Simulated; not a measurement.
The parent structure is a 9-atom supercell of Mg$_{2}$Ge in the anti-fluorite structure (space group Fm-3m, No. 225; a = 6.4212 Å) at its relaxed geometry.

Level of theory: PBE/PAW, scalar-relativistic without spin-orbit coupling.

One neutral defect a cell, atoms relaxed at fixed cell.

One change was made to it. Results:

```csv
quantity,base,after
largest displacement of a host atom from its site in the perfect cell,–,0.15 Å
pressure,0.0 GPa,1.9 GPa
```

### Question
Name the change that was made.
A) Mg vacancy
B) Li interstitial (started 2.48 Å from the nearest host atom)
C) Mg on a Ge site (antisite)
D) Ge vacancy, symmetric start

### Answer
B, Li interstitial (started 2.48 Å from the nearest host atom). For comparison, the pressure in the other runs: Mg on a Ge site (antisite) gives 3.8 GPa; Ge vacancy, symmetric start gives -1.5 GPa; Mg vacancy gives -0.8 GPa.

The magnetic state is the one reached from the starting moments; the real material's order can differ, and small cells can't hold many antiferromagnetic ones. In so small a cell the defect repeats every few ångströms: this is an ordered compound, not a dilute defect. A case with no gap was solved on a k-mesh chosen for an insulator, which is coarse for it. Defects with a symmetric start kept the site's symmetry and may sit on a saddle; the others started slightly shaken. Seeded moments were not kept for Li interstitial (started 2.48 Å from the nearest host atom), Mg on a Ge site (antisite), Ge vacancy and Mg vacancy.
